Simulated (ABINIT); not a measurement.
Short convergence ladders for TiC (I4mm, 2 atoms in the cell)

```
CELL_PARAMETERS angstrom
      0.00000     2.15850     2.15850
      2.15850     0.00000     2.15850
      2.15850     2.15850     0.00000
ATOMIC_POSITIONS crystal
  Ti 0.01158 0.01158 0.98842
  C  0.50000 0.50000 0.50000
```

Base method: PBE, norm-conserving pseudopotentials (PseudoDojo nc-sr-05 PBE standard) (plane waves; ABINIT).

Base settings: pseudos = [Ti.upf, C.upf]; ecut = 42 Ha; ixc = 11; occopt = 3; tsmear = 0.1 eV; ngkpt = 6 6 6; nshiftk = 1; shiftk = 0 0 0; potentials = PseudoDojo nc-sr-05 PBE standard; nband = 13.

The count of work is k-points × plane waves × bands × iterations; it is no time. 

**The k-point mesh**

The second cell is the first with its lattice scaled by 0.98.

Only quantities that move along the ladder and can be compared are tabulated.

```tsv
ngkpt	free energy less the last step's (meV/atom)	energy of the compressed cell less the first (meV/atom)	pressure (GPa)	largest difference of a force vector from the last step's (eV/Å)	count of work / last
2 2 2	693.83	94.74	15.96	0.050	0.014
4 4 4	23.96	41.58	2.80	0.081	0.079
6 6 6	3.71	43.55	3.21	0.047	0.18
7 7 7	1.92	43.56	3.21	0.012	0.24
9 9 9	0.84	43.59	3.21	0.003	0.46
11 11 11	0.10	43.58	3.20	0.002	0.77
12 12 12	0.00	43.54	3.19	0.000	1.0
```

Coarsest ngkpt that holds the energy of the compressed cell less the first within 0.5 meV/atom of the last step, with all finer ones: 6 6 6, at 0.18 of the last step's count of work; the step before is off by 2.0 meV/atom.

Coarsest ngkpt that holds the free energy within 1 meV/atom of the last step, with all finer ones: 9 9 9; the step before is off by 1.9 meV/atom.

Coarsest ngkpt that holds the pressure within 0.2 GPa of the last step, with all finer ones: 6 6 6, at 0.18 of the last step's count of work; the step before is off by 0.39 GPa.

The energy difference between the two cells stays within 1 meV/atom of the last step's from 6 6 6 on, the total only from 9 9 9 on: much of the error is common to both cells and cancels.

**The k-point mesh at a smearing width of 0.02 eV**

In this ladder: tsmear = 0.02 eV.

Only quantities that move along the ladder and can be compared are tabulated.

| ngkpt | free energy less the last step's (meV/atom) | pressure (GPa) | largest difference of a force vector from the last step's (eV/Å) | count of work / last |
|---|---|---|---|---|
| 5 5 5 | 17.24 | 3.31 | 0.299 | 0.044 |
| 7 7 7 | 2.93 | 3.17 | 0.049 | 0.098 |
| 10 10 10 | 0.32 | 3.20 | 0.004 | 0.25 |
| 14 14 14 | 0.01 | 3.15 | 0.007 | 0.60 |
| 17 17 17 | 0.00 | 3.16 | 0.000 | 1.0 |

Coarsest ngkpt that holds the free energy within 2 meV/atom of the last step, with all finer ones: 10 10 10, at 0.25 of the last step's count of work; the step before is off by 2.9 meV/atom.

Coarsest ngkpt that holds the forces within 0.02 eV/Å of the last step, with all finer ones: 10 10 10, at 0.25 of the last step's count of work; the step before is off by 0.049 eV/Å.

Coarsest ngkpt that holds the pressure within 0.1 GPa of the last step, with all finer ones: 7 7 7, at 0.098 of the last step's count of work; the step before is off by 0.15 GPa.

**The k-point mesh at a smearing width of 0.3 eV**

In this ladder: tsmear = 0.3 eV.

Only quantities that move along the ladder and can be compared are tabulated.

| ngkpt | free energy less the last step's (meV/atom) | largest difference of a force vector from the last step's (eV/Å) | count of work / last |
|---|---|---|---|
| 5 5 5 | 5.22 | 0.011 | 0.044 |
| 7 7 7 | 0.95 | 0.001 | 0.098 |
| 14 14 14 | 0.01 | 0.000 | 0.60 |
| 17 17 17 | 0.00 | 0.000 | 1.0 |

Coarsest ngkpt that holds the free energy within 0.5 meV/atom of the last step, with all finer ones: 14 14 14; the step before is off by 0.95 meV/atom.

Coarsest ngkpt that holds the forces within 0.005 eV/Å of the last step, with all finer ones: 7 7 7, at 0.098 of the last step's count of work; the step before is off by 0.011 eV/Å.

On the base run: the starting cell has typed, rounded lattice constants, without a prior relaxation at this level. Its lattice was rescaled by up to half a per cent. One atom was moved a little off its site on purpose. Spin polarisation is off. In the base run, with a pressure of about 3 GPa the cell is away from its equilibrium volume at this level. Without a gap this mesh is coarse (it stands for a supercell whose shortest vector is 18 Å).
